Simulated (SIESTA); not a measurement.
Band structure of TiPbO3 (P4mm, 5 atoms in the cell).

```
TiPbO3
1.0
    3.81981     0.00000     0.00000
    0.00000     3.81981     0.00000
    0.00000     0.00000     4.21989
Ti Pb O
1 1 3
Cartesian
  1.90990   1.90990   2.45813
  0.00000   0.00000   0.52154
  0.00000   1.90990   2.08530
  1.90990   0.00000   2.08530
  1.90990   1.90990   4.20208
```

Computed with GGA PBE, numerical atomic orbitals DZP, PseudoDojo PBE standard norm-conserving potentials (rewritten from UPF to PSML) (SIESTA 5.4.2).

Settings: XC.functional = GGA; XC.authors = PBE; potentials = PseudoDojo PBE standard; PAO.BasisSize = DZP; PAO.EnergyShift = 0.01 Ry; MeshCutoff = 400 Ry; kgrid.MonkhorstPack = 7 7 6; OccupationFunction = FD; ElectronicTemperature = 10 K; MaxSCFIterations = 150; SCF.Mixer.Method = Pulay; SCF.Mixer.Weight = 0.1; SCF.Mixer.History = 8; SCF.DM.Tolerance = 1.0E-04.

The starting cell comes from a database of computed structures (which also holds hypothetical and non-ambient phases and stackings), without a prior relaxation at this level. Its lattice was rescaled by a random factor within 2.5 % of one. Spin-orbit coupling is off. Values carry the incompleteness of an atom-centred basis.

Q: Predict the gap along the standard path and the places of the band edges.

A: The gap along the path is 1.54 eV, from X to Γ; the smallest direct gap on it is 2.23 eV. Another conduction valley lies within 0.1 eV, so the order of the valleys is not sure.

Levels in eV from the top of the valence band on the path, bands 19 to 23:
| point | 19 | 20 | 21 | 22 | 23 |
|---|---|---|---|---|---|
| Γ | -2.25 | -2.23 | -1.56 | -1.56 | 1.54 |
| X | -2.55 | -2.39 | -2.15 | 0.00 | 3.00 |
| M | -3.13 | -2.40 | -2.03 | -0.68 | 3.01 |
| Z | -2.36 | -1.46 | -1.46 | -0.69 | 1.55 |
| R | -3.02 | -2.21 | -1.20 | -1.07 | 2.93 |
| A | -4.20 | -1.05 | -1.05 | -0.70 | 3.16 |

Higher empty bands are left out: an atom-centred basis made for the valence describes them poorly.
